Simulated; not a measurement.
## NaCl: band gap against strain

NaCl (rock salt, Fm-3m, 23.095 Å³/atom at rest, cube axes along x, y and z) under a strain ε along a cube axis (axis z), the other axes held. PBE in a plane-wave DFT program (PAW, default set), 420 eV, 10×10×10 Γ-centred mesh, Fermi-Dirac smearing 0.05 eV; ions are relaxed within the symmetry of each cell. Gaps are the smallest over the k-mesh and a band path, without spin-orbit coupling; in all rows the valence edge lies at Γ and the conduction edge at Γ.

Here s stands for strain and Eg for gap.

| strain (%) | gap (eV) |
|---|---|
| 0.00 | 4.996 |
| 0.50 | 4.975 |
| 1.00 | 4.954 |
| 1.50 | 4.934 |
| 3.00 | ? |

Fit Eg against s with a straight line, and predict the withheld value at s = 3.00.

Means: s 0.75000, Eg 4.9648. About the means, the sum of products is -0.051750 and the sum of squares of s is 1.2500; the slope is their ratio. Least squares gives Eg = 4.9958 - 0.04140·s. Residuals (row less fit): 0.0002, -0.0001, -0.0004, 0.0003; standard error 0.0004 (degrees of freedom: 2). Over these rows the gap moves by -4.1 ± 0.03 eV per unit strain. At the withheld row, Eg = 4.9958 - 0.04140 × 3.0 = 4.8716 eV. The calculation gives 4.875 eV, 0.0034 eV above the prediction (2.8 % of the range of Eg with the withheld row included). The row lies outside the fitted rows, so this is an extrapolation. The fitted rows scatter only by rounding.

One order more, fitted to all 7 runs of the series, follows each within 0.001, so the miss is the next term of a smooth law. Rows are the converged runs of the series near zero and its far end; series whose fitted rows scatter by over a few per cent of the range, as at a crossing or softening among them, aren't shown in this form. Most that stay on the fit to the last digits aren't either.
